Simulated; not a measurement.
Take ZrO2 (space group Pca2_1, No. 29) as the base.

```
CELL_PARAMETERS angstrom
      5.32380     0.00000     0.00000
      0.00000     5.09807     0.00000
      0.00000     0.00000     5.12809
ATOMIC_POSITIONS crystal
  Zr 0.03061 0.26578 0.24988
  Zr 0.96939 0.73422 0.74988
  Zr 0.53061 0.73422 0.24988
  Zr 0.46939 0.26578 0.74988
  O  0.36449 0.06507 0.10466
  O  0.63551 0.93493 0.60466
  O  0.86449 0.93493 0.10466
  O  0.13551 0.06507 0.60466
  O  0.22603 0.53462 0.00146
  O  0.77397 0.46538 0.50146
  O  0.72603 0.46538 0.00146
  O  0.27397 0.53462 0.50146
```

All numbers come from plane-wave PAW DFT at the PBE level (unnamed code 420 eV), no spin-orbit coupling.

Base values:

```
Quantity                 Value
-------------  ---------------
Gap character  indirect, Γ → Y
```

Perturbation: an isotropic linear strain of −2.92 %; the atoms relax in the strained cell.

**Question.** How does this affect the electron mass, largest internal atomic displacement and gap character?

**Answer.** The electron mass comes out as 2.0 mₑ along a, 1.2 mₑ along b, 0.68 mₑ along c (at Y); the largest internal atomic displacement amounts to 0.181 Å; the gap character changes from indirect, Γ → Y to direct at Y.

Effective masses come from finite differences of ±0.01 Å⁻¹. Whether these cells are dynamically stable was not tested. This is not the structure that ZrO2 has at room temperature and ambient pressure.
